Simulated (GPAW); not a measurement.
**Convergence study of the plane-wave cutoff for GaP (R3m, 2 atoms in the cell)**

```
CELL_PARAMETERS angstrom
      0.00000     2.73318     2.73318
      2.73318     0.00000     2.73318
      2.73318     2.73318     0.00000
ATOMIC_POSITIONS crystal
  Ga 0.00528 0.00528 0.00528
  P  0.25000 0.25000 0.25000
```

Level of theory: PBE, GPAW PAW datasets PBE (gpaw-data 1.0.1) (plane waves; GPAW 25.7.0).

Base settings: mode = pw; ecut = 600 eV; xc = PBE; kpts = 3 3 3; mesh shift (steps) = 0 0 0; occupations.name = fermi-dirac; occupations.width = 0.02 eV; nbands = -4; convergence.density = 1e-05 e/electron; convergence.bands = -2.

The second cell is the first with its lattice scaled by 0.98.

The mesh stays at the base's, so the ladder's end is converged at best in this setting alone.

Only quantities that move along the ladder and can be compared are tabulated; the gap is left out on so coarse a mesh.

The count of work is k-points × plane waves × bands × iterations; it is no time. 

The starting cell has typed, rounded lattice constants, without a prior relaxation at this level. Its lattice was rescaled by up to half a per cent. One atom was moved a little off its site on purpose. In the base run, with a pressure of about 5 GPa the cell is away from its equilibrium volume at this level.

| ecut | free energy less the last step's (meV/atom) | energy of the compressed cell less the first (meV/atom) | count of work / last |
|---|---|---|---|
| 210 eV | 8.88 | 65.33 | 0.052 |
| 240 eV | 7.26 | 65.64 | 0.070 |
| 270 eV | 6.09 | 65.46 | 0.071 |
| 300 eV | 4.29 | 65.73 | 0.081 |
| 330 eV | 3.10 | 65.43 | 0.096 |
| 360 eV | 2.30 | 65.36 | 0.11 |
| 420 eV | 1.60 | 65.37 | 0.18 |
| 480 eV | 1.47 | 65.35 | 0.21 |
| 540 eV | 1.29 | 65.35 | 0.28 |
| 600 eV | 1.00 | 65.33 | 0.33 |
| 660 eV | 0.67 | 65.32 | 0.39 |
| 720 eV | 0.42 | 65.29 | 0.42 |
| 810 eV | 0.19 | 65.29 | 0.48 |
| 900 eV | 0.07 | 65.30 | 0.56 |
| 1050 eV | 0.01 | 65.30 | 0.65 |
| 1200 eV | 0.00 | 65.30 | 0.83 |
| 1440 eV | 0.00 | 65.30 | 1.0 |

Coarsest ecut that holds the energy of the compressed cell less the first within 0.2 meV/atom of the last step, with all finer ones: 330 eV, at 0.096 of the last step's count of work; the step before is off by 0.43 meV/atom.

Coarsest ecut that holds the free energy within 0.5 meV/atom of the last step, with all finer ones: 720 eV, at 0.42 of the last step's count of work; the step before is off by 0.67 meV/atom.

The energy difference between the two cells stays within 1 meV/atom of the last step's from 210 eV on, the total only from 660 eV on: much of the error is common to both cells and cancels.
